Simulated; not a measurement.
## Unnamed-code run on SiSe2 (Ibam, 6 atoms in the cell): self-consistent single point

Computed with PBE (plane waves, PAW; the unnamed code).

Input as run:

Unnamed-code input:
```yaml
# SiSe2
crystal:
  lattice:
    - [-3.35597700, 4.74878000, 2.95081100]
    - [3.35597700, -4.74878000, 2.95081100]
    - [3.35597700, 4.74878000, -2.95081100]
  atoms:
    - { symbol: Si, position: [0.75000000, 0.75000000, 0.00000000] }
    - { symbol: Si, position: [0.25000000, 0.25000000, 0.00000000] }
    - { symbol: Se, position: [0.37364000, 0.68927000, 0.06291000] }
    - { symbol: Se, position: [0.62636000, 0.31073000, 0.93709000] }
    - { symbol: Se, position: [0.12636000, 0.18927000, 0.31563000] }
    - { symbol: Se, position: [0.87364000, 0.81073000, 0.68437000] }
kpoints:
  mp_grid:
    grid: [3, 3, 3]
hamiltonian:
  xc: pbe
  pseudopotentials:
    kind: paw
scf:
  occupations:
    method: fixed
output:
  forces: true
  eigenvalues: true
  stress: true
```

The program printed (abridged):

```
WARN basis.ecutwfc = 420 eV, the default
WARN dft: RAYON_NUM_THREADS=1 ignored (pool sized by the plan → 1); use --threads N
Pseudopotentials: kind: paw
Pseudopotential: Si, paw, valence charge 4
Pseudopotential: Se, paw, valence charge 16
Crystal: 6 atoms, lattice volume = 188.106 Å³
Basis set: ecut = 420 eV, 3669 PW (Γ), exchange–correlation on 90×90×90 points (8 copies of the dense FFT grid, shifted against one another)
Bands: 44, of which v1, the nominal top of the filled ones, is band 36 counted from 1 (35 counted from 0)
Symmetry: 8 space group operations
Space group: Ibam (ITA 72), of the structure as read, at distance tolerance 5.7e-5 Å
k-points: 8 of 27
Initial density: superposition of atomic densities (neutral atoms: chi_scale 0, normalization atom), corrected by the library's trained network
Initial wavefunctions: pseudopotential atomic-orbital guess
Eigensolver: davidson
Functional: x = pbe(κ = 0.804, μ = 0.2195149727645171), c = pbe(β = 0.06672455060314922)
SCF iter   1: F=—  HF=-23150.633618 eV  |F-HF|=—  |Δ(HF+E_count)|=         —  Δρ=1.12e-3  dr2=1.59e-3  ethr=1.77e-3  ⟨swp⟩=4.9  Hψ=1215  notcnv=0  defer=46
all-band conjugate gradients solve this SCF's bands
preconditioner: auto → Resta (q_TF=auto, 2.325 Å⁻¹)
SCF iter   2: F=—  HF=-23150.634886 eV  |F-HF|=—  |Δ(HF+E_count)|=   1.27e-3  Δρ=5.86e-4  dr2=3.88e-4  ethr=2.21e-6  ⟨swp⟩=2.0  Hψ=528  notcnv=0  defer=48
SCF iter   3: F=—  HF=-23150.635543 eV  |F-HF|=—  |Δ(HF+E_count)|=   6.57e-4  Δρ=1.38e-4  dr2=4.63e-5  ethr=5.38e-7  ⟨swp⟩=2.0  Hψ=471  notcnv=0  defer=48
SCF iter   4: F=—  HF=-23150.635543 eV  |F-HF|=—  |Δ(HF+E_count)|=   4.93e-8  Δρ=5.08e-5  dr2=5.18e-6  ethr=6.43e-8  ⟨swp⟩=2.0  Hψ=420  notcnv=0  defer=40
SCF iter   5: F=—  HF=-23150.635550 eV  |F-HF|=—  |Δ(HF+E_count)|=   7.35e-6  Δρ=1.03e-5  dr2=2.65e-7  ethr=7.20e-9  ⟨swp⟩=2.0  Hψ=455  notcnv=0  defer=41
SCF iter   6: F=-23150.635551 eV  HF=-23150.635551 eV  |F-HF|=7.57e-10  |Δ(HF+E_count)|=   4.48e-7  Δρ=3.12e-6  dr2=2.53e-8  ethr=1.39e-10  ⟨swp⟩=12.4  Hψ=1911  notcnv=0
SCF 1 converged in 6 iterations: F = -23150.635551 eV  dr2 = 2.53e-8
SCF converged after 6 iterations
Free energy (F): -23150.635551 eV
Harris-Foulkes:  -23150.635551 eV  (|F-HF|=7.57e-10)
Internal energy: -23150.635551 eV  (E = F + TS)
E sigma→0 (E₀):  -23150.635551 eV
Fermi energy:    3.542116 eV
--- Per-component energies (eV) ---
  E_band       = -1793.217435
  E_kinetic    = 557.491677
  E_local      = -12037.621708  (includes V_loc(G=0)·N_el)
  E_nonlocal   = -2333.529621
  E_hartree    = 5817.474860
  E_xc         = -527.758903
  E_vxc        = -486.651486  (∫ρ·V_xc dr)
  E_paw        = -8669.801671  (= ΣΔE_a)
  E_vpaw       = 872.137905  (= ΣTr[D̂ρ^β])
  E_aug_tail   = -0.002311  (compensation charges beyond the density's cutoff)
  E_ewald      = -5956.887873
  E_smearing   = -0.000000  (= −TS)
  E_closure    = -0.000000  (closes the sum)
  Σ components = -23150.635551   (vs F -23150.635551, Δ=0.00e0)
--- Forces (eV/Å), atoms counted from 1 ---
  atom   1  Si     0.00000000    -0.00000000    -0.00000000
  atom   2  Si     0.00000000     0.00000000     0.00000000
  atom   3  Se     0.19594305    -0.15876446    -0.00000000
  atom   4  Se    -0.19594305     0.15876446     0.00000000
  atom   5  Se     0.19594305     0.15876446    -0.00000000
  atom   6  Se    -0.19594305    -0.15876446     0.00000000
  max |Σ_I F_I| component: 5.55e-17 eV/Å
--- Stress (GPa, compression-positive) ---
        1.178240      -0.000000      -0.000000
       -0.000000       1.289128       0.000000
       -0.000000       0.000000       1.375325
  P = ⅓ Tr σ = 1.2809 GPa (12.809 kbar)
  The stress holds the Pulay correction. Without it, at fixed plane waves, as pw.x and ABINIT print it: P = 1.2712 GPa
--- Band table (eV; the first three rows and the last of 8) ---
  k-point 0: bands = ["-43.3834", "-43.3828", "-43.3828", "-43.3826", "-43.3772", "-43.3772", "-43.3763", "-43.3763", "-43.2560", "-43.2558", "-43.2557", "-43.2555", "-43.2188", "-43.2188", "-43.2186", "-43.2185", "-43.1951", "-43.1950", "-43.1945", [...]
  k-point 1: bands = ["-43.3835", "-43.3828", "-43.3827", "-43.3826", "-43.3772", "-43.3772", "-43.3763", "-43.3763", "-43.2560", "-43.2558", "-43.2557", "-43.2555", "-43.2189", "-43.2188", "-43.2186", "-43.2185", "-43.1951", "-43.1950", "-43.1945", [...]
  k-point 2: bands = ["-43.3833", "-43.3829", "-43.3827", "-43.3827", "-43.3772", "-43.3772", "-43.3763", "-43.3763", "-43.2559", "-43.2558", "-43.2557", "-43.2556", "-43.2188", "-43.2188", "-43.2186", "-43.2185", "-43.1951", "-43.1950", "-43.1945", [...]
  k-point 7: bands = ["-43.3835", "-43.3828", "-43.3826", "-43.3826", "-43.3772", "-43.3772", "-43.3763", "-43.3763", "-43.2560", "-43.2558", "-43.2557", "-43.2555", "-43.2189", "-43.2188", "-43.2186", "-43.2185", "-43.1952", "-43.1949", "-43.1945", [...]
```

The run converged in 6 iterations.

The starting cell comes from a database of computed structures (which also holds hypothetical and non-ambient phases and stackings), without a prior relaxation at this level. Its lattice was rescaled by a random factor within 2.5 % of one. The unnamed code's pressure includes its estimate of the finite-basis (Pulay) stress. Another mesh or the band path of this cell gives a smaller band gap than the 3×3×3 mesh, so a gap read from this run's bands is not converged in the mesh.
